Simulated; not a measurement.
For TaSe2 (P-3m1, No. 164, 3 atoms in the cell; start mp-11324; undistorted form, which takes a superstructure on cooling), PBE (PAW) gives:

lattice parameter a: 3.497 Å
lattice parameter c: 6.965 Å
cohesive energy: 5.26 eV/atom

### Question
What does PBE-D3(BJ) (plane waves, PAW) give for the same quantities?

### Answer

- lattice constant a: 3.441 Å (shrinks by 1.6 %)
- lattice parameter c: 6.144 Å (shrinks by 12 %)
- cohesive energy: 5.70 eV/atom (rises by 0.44 eV/atom)

Changes are worked out from the printed values.

Unless a cell is named, each level is at its own relaxed cell (PBE 24.59, PBE-D3(BJ) 21.00 Å³/atom).

Levels without +SOC leave out spin–orbit coupling, which shifts energies and cells of such heavy elements.

Caveats: the relaxation could not lower the start's symmetry, so the cell can be a saddle point above a distorted one (PBE, PBE-D3(BJ)). The program's density-functional and Hartree–Fock values are scalar-relativistic unless marked +SOC, with PAW data made under PBE.

A start named mp-… is a Materials Project structure, which need not be a measured phase.
